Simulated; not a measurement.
## KF under a change: uniaxial strain ε_zz = −2.00 %

Take KF in the rock salt structure (space group Fm-3m, No. 225; a = 5.421 Å) as the base. Axes: x, y, z lie along the cube axes.

Modification: uniaxial strain ε_zz = −2.00 %, all other strain components held at zero, atoms relaxed at fixed cell.

Level of theory: Kohn–Sham DFT with the PBE functional, run with PAW and 420 eV plane waves, no spin-orbit coupling. Γ-centred 11×11×11 mesh, Fermi–Dirac width 0.05 eV.

| quantity | base | changed | shift |
|---|---|---|---|
| volume per atom | 19.91 Å³ | 19.51 Å³ | -0.40 Å³ |
| shortest interatomic distance | 5.122 bohr | 5.019 bohr | -0.1024 bohr |
| energy relative to the base (free energy F) | 0 meV/atom | +1.6 meV/atom | +1.6 meV/atom |
| pressure (mean of the normal stresses, compression positive) | 0.00 GPa | 0.65 GPa | +0.65 GPa |
| band gap | 5.96 eV | 6.04 eV | +0.08 eV |
| gap character | direct at Γ | direct at Γ | – |
| electron mass | 0.55 mₑ (at Γ) | 0.55 mₑ (at Γ) | – |
| valence-band top at Γ (three highest levels, from the VBM) | 0.00, 0.00, 0.00 eV | 0.00, -0.03, -0.03 eV | – |
| stress (xx, yy, zz, yz, xz, xy; compression positive) | – | (0.30, 0.30, 1.35, 0.00, 0.00, 0.00) GPa | – |

Masses are band curvatures over ±0.01 Å⁻¹ around the edge. No phonon test of stability was made. k-point labels follow each cell's own Brillouin zone.
